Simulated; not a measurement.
# Effect of 2 layers on CuI

Take CuI in the zinc blende structure (space group F-43m, No. 216; a = 6.079 Å) as the base. Axes: x, y, z lie along the cube axes.

It is then changed as follows: a free-standing slab of 2 layers (4 atoms, 2 a layer) is cut normal to [110], with 15 Å of vacuum and the in-plane cell held at bulk.

Level of theory: PBE (PAW, without spin-orbit coupling). Settings: 8×6×1 k-points, 0.05 eV Fermi–Dirac smearing, for the changed cell.

```tsv
quantity	base	changed	shift
layer's space group (with vacuum)	–	Pmn2_1 (No. 31)	–
shortest interatomic distance	2.632 Å	2.533 Å	-0.0997 Å
band gap	1.10 eV	1.91 eV	+0.81 eV
gap character	–	direct at Γ	–
valence-band top at Γ (three highest levels, from the VBM)	0.00, 0.00, 0.00 eV	0.00, -0.78, -1.15 eV	–
excess energy per area of both faces (slab less bulk energy over the cell's area: twice a surface energy)	–	0.13 J/m²	–
thickness between the outermost nuclei	–	2.47 Å	–
```

Final structure:

```
CELL_PARAMETERS angstrom
      4.29874     0.00000     0.00000
      0.00000     6.07934     0.00000
      0.00000     0.00000    17.14937
ATOMIC_POSITIONS crystal
  I  0.75000 0.46292 0.42791
  Cu 0.25000 0.28708 0.47932
  I  0.25000 0.96292 0.57209
  Cu 0.75000 0.78708 0.52068
```

Cost of the whole job for the changed cell (relaxation, final SCF and bands): roughly 4 core-minutes.

The excess energy carries the mismatch between the slab's and the bulk's meshes. Spin-orbit coupling, missing from the scalar runs, can matter with I. Whether these cells are dynamically stable was not tested. The final runs are not spin-polarised. k-point labels follow each cell's own Brillouin zone.
